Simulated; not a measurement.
Functionals compared on the (21-32) surface of hexagonal (lonsdaleite) Si in its 1x1 cell, outermost plane spacing 0.10 Å in the ideal cut (in the relaxation 2 Si–Si bonds formed; like top atoms buckled by 0.6 Å), in the program (plane waves, PAW). The structure was relaxed with PBE; the other rows are single points on it, each with its references at the same level. Cutoff 420 eV (500 eV for r2SCAN).

Model: 38-atom slab, 10.6 Å thick at the start, 4x3x1 mesh, Fermi-Dirac 0.025 eV, dipole correction, all atoms relaxed; start symmetry kept, larger cells not searched; no spin (no spin-polarised run to compare, though such a face may carry moments), no spin-orbit, no U. Its gap by band count is narrow, 0.09 eV on this mesh, and the smearing reaches across it. These notes are the PBE run's.

```json
[
 {"functional": "PBE", "surface energy (J/m²)": "1.52", "rough cost of the single point": "–"},
 {"functional": "LDA", "surface energy (J/m²)": "1.71", "rough cost of the single point": "very roughly 110 core-seconds"},
 {"functional": "PBEsol", "surface energy (J/m²)": "1.63", "rough cost of the single point": "very roughly 120 core-seconds"},
 {"functional": "RPBE", "surface energy (J/m²)": "1.42", "rough cost of the single point": "roughly 120 core-seconds"},
 {"functional": "r2SCAN", "surface energy (J/m²)": "1.75", "rough cost of the single point": "very roughly 4 core-minutes"}
]
```

The program is an electronic-structure code.
